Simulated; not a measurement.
zinc blende ZnS, (001) cell, strained to MgS (held in plane at the lattice of zinc blende MgS, not of its stable rock salt form): strain +4.68 and +4.68 % in plane, -5.60 % along the normal after relaxing.

```
CELL_PARAMETERS angstrom
      4.02922     0.00000     0.00000
      0.00000     4.02922     0.00000
      0.00000     0.00000     5.13886
ATOMIC_POSITIONS crystal
  Zn 0.00000 0.00000 0.00000
  S  0.50000 0.00000 0.25000
  Zn 0.50000 0.50000 0.50000
  S  0.00000 0.50000 0.75000
```

Methods: PBE (plane waves to 420 eV, PAW); r2SCAN (plane waves to 500 eV, PAW); PBE with spin-orbit coupling (plane waves to 420 eV, PAW); HSE06 (plane waves to 420 eV, PAW); HSE06 with spin-orbit coupling (plane waves to 420 eV, PAW). Geometries and values that name no level are of the first. Values not marked SOC have no spin–orbit coupling; PBE gaps are too small against experiment. Its k-point mesh 8×8×6, Fermi–Dirac width 0.01 eV. HSE06 ran on meshes of its own (5×5×4, 4×4×3); its edges and gaps are taken over the mesh and over extra points off it, mostly where PBE has its edges.

All levels ran on one geometry.

| level | mesh | gap (eV) | valence edge over the mean potential (eV) | conduction edge (eV) |
|---|---|---|---|---|
| PBE | 8×8×6 | 1.65 | 2.06 | 3.71 |
| r2SCAN | 8×8×6 | 2.19 | 1.79 | 3.98 |
| HSE06 | 5×5×4 | 2.84 | 1.35 | 4.18 |
| PBE+SOC | 8×8×6 | 1.65 | 2.06 | 3.71 |
| HSE06+SOC | 4×4×3 | 2.83 | 1.36 | 4.19 |
